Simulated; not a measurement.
MoTe₂ (P-3m1, No. 164, 12 atoms in the cell, a hypothetical stack of four-layer slabs with vacuum between them, not bulk MoTe₂; start mp-1030319; a measured phase of this formula has another space group) was calculated with LDA (plane waves, PAW).

Run with plane-wave cutoff 520 eV, 12×12×1 k mesh (along the axes of the cell as run), Fermi–Dirac smearing 0.01 eV, no spin polarisation, scalar-relativistic PAW data made under PBE.

Cell (relaxed at this level):

```cif
data_Mo4Te8
_chemical_formula_sum 'Te8 Mo4'
_space_group_name_H-M_alt 'P-3m1'
_space_group_IT_number 164
_space_group_name_Hall '-P 3 2"'
_cell_length_a 3.47135
_cell_length_b 3.47135
_cell_length_c 36.95142
_cell_angle_alpha 90.000
_cell_angle_beta 90.000
_cell_angle_gamma 120.000
loop_
_atom_site_label
_atom_site_type_symbol
_atom_site_symmetry_multiplicity
_atom_site_Wyckoff_symbol
_atom_site_fract_x
_atom_site_fract_y
_atom_site_fract_z
_atom_site_occupancy
Te1 Te 2 d 0.66667 0.33333 0.14180 1
Te2 Te 2 d 0.33333 0.66667 0.23069 1
Te3 Te 2 d 0.33333 0.66667 0.32783 1
Te4 Te 2 d 0.66667 0.33333 0.04455 1
Mo1 Mo 2 d 0.66667 0.33333 0.27934 1
Mo2 Mo 2 d 0.33333 0.66667 0.09318 1
```

Give the computed band gap, smallest direct gap on the k points sampled and direct gap at Γ.


band gap: 0.73 eV
smallest direct gap on the k points sampled: 1.14 eV
direct gap at Γ: 3.03 eV

Spin–orbit coupling is not included; with these elements it can move the gap by several tenths of an eV or more.

Computed values are for the static lattice.

The result took about 13 core-minutes (a rough figure).

A start named mp-… is a Materials Project structure, which need not be a measured phase.
